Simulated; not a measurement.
Amorphous cells of Al, O (some with H): the gap between the highest filled and lowest empty level at the zone centre, by PBE and by a single point of r2SCAN on the same geometry (PBE, scalar-relativistic without spin-orbit coupling (plane waves to 420 eV, PAW); r2SCAN at 500 eV). The networks come from melt-quench runs on the CHGNet potential or by ab initio MD at compositions and starting densities chosen by hand, with anions pushed apart in the CHGNet dynamics, and DFT then relaxed them. The cells are small and were quenched far faster than real films, so single cells scatter. Defect or tail levels can set these gaps. The rows are the first to finish with both values and no moments.

```tsv
cell	PBE gap x (eV)	r2SCAN gap y (eV)
A (Al64O94, 2.81 g/cm3)	1.41	1.67
B (Al60O96H12, 2.86 g/cm3)	3.15	3.75
C (Al54O81, 3.10 g/cm3)	3.25	3.88
D (Al48O72, 3.00 g/cm3)	3.34	withheld
E (Al40O60, 2.87 g/cm3)	3.34	3.97
F (Al28O42, 3.16 g/cm3)	3.40	4.05
G (Al28O42, 3.17 g/cm3)	3.45	4.11
H (Al40O60, 3.07 g/cm3)	3.51	4.14
```

**Question.** Fit a straight line through the 7 full rows and predict the withheld value for D (Al48O72, 3.00 g/cm3).

**Answer.** Means: x = 3.073, y = 3.653. Slope = Σ(Δx Δy) / Σ(Δx²) = 3.945 / 3.314 = 1.19; the r.m.s. residual is 0.015. Prediction: 3.653 + 1.19 × (3.34 − 3.073) = 3.97. The run gave 3.93, 0.04 below the line.
